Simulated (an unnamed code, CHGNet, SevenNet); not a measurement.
GeS2 (I-42d, No. 122, 6 atoms in the cell; start mp-7582): properties by level of theory

```json
[
 {"level (code)": "CHGNet-r²SCAN", "equilibrium lattice constant a (Å)": "5.596", "c axis length (Å)": "9.324"},
 {"level (code)": "SevenNet-l3i5", "equilibrium lattice constant a (Å)": "5.759", "c axis length (Å)": "9.170"},
 {"level (code)": "PBE-D3(BJ) (unnamed code)", "equilibrium lattice constant a (Å)": "5.456", "c axis length (Å)": "9.285"},
 {"level (code)": "HSE06 (unnamed code)", "equilibrium lattice constant a (Å)": "5.729", "c axis length (Å)": "9.016"}
]
```

Caveats: the relaxation could not lower the start's symmetry, so the cell can be a saddle point above a distorted one (CHGNet-r²SCAN, SevenNet-l3i5, PBE-D3(BJ), HSE06). The unnamed code's density-functional and Hartree–Fock values are scalar-relativistic unless marked +SOC, with PAW data made under PBE.

Computed values are for the static lattice.

A start named mp-… is a Materials Project structure, which need not be a measured phase.

The unnamed code is a first-principles code.
